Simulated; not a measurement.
## Ge, alloy series

Consider Ge in the diamond structure (space group Fd-3m, No. 227; a = 5.6744 Å).

The other end (x = 1) is Cd in the diamond structure (space group Fd-3m, No. 227; a hypothetical phase, not in the database extracts checked): 34.63 Å³/atom, gap zero; this end may not be an ambient phase.

Cd replaces a fraction x of Ge; each row is one arrangement (x, atoms in the cell, starting space group or random), fully relaxed.

Computed with an electronic-structure code, r2SCAN, PAW, cutoff 500 eV, no spin-orbit coupling.

Notes on the quantities. deviation of the volume from the linear: Vegard-type) interpolation.

| variant | density | shortest interatomic distance | deviation of the volume from the linear |
|---|---|---|---|
| base | 5.28 g/cm³ | 2.457 Å | – |
| x(Cd) = 0.25, 4 atoms, P-4m2 | 5.48 g/cm³ | 2.419 Å | ___ |
| x(Cd) = 0.625, 8 atoms, Pmm2 | 5.71 g/cm³ | ___ | -6.2 % |
| x(Cd) = 0.833, 6 atoms, Imm2 | 7.24 g/cm³ | ___ | ___ |

Problem. What belongs in the blanks?

Solution. 
- x(Cd) = 0.25, 4 atoms, P-4m2, deviation of the volume from the linear: -3.0 %
- x(Cd) = 0.625, 8 atoms, Pmm2, shortest interatomic distance: 2.424 Å
- x(Cd) = 0.833, 6 atoms, Imm2, shortest interatomic distance: 2.664 Å
- x(Cd) = 0.833, 6 atoms, Imm2, deviation of the volume from the linear: -25.7 %

These are small ordered cells, not random alloys; other orderings at the same x differ. Stability against distortions was not tested. The final runs are not spin-polarised. Under x(Cd) = 0.25, 4 atoms, P-4m2, x(Cd) = 0.625, 8 atoms, Pmm2 and x(Cd) = 0.833, 6 atoms, Imm2 the cell changed shape so far that it is another structure.
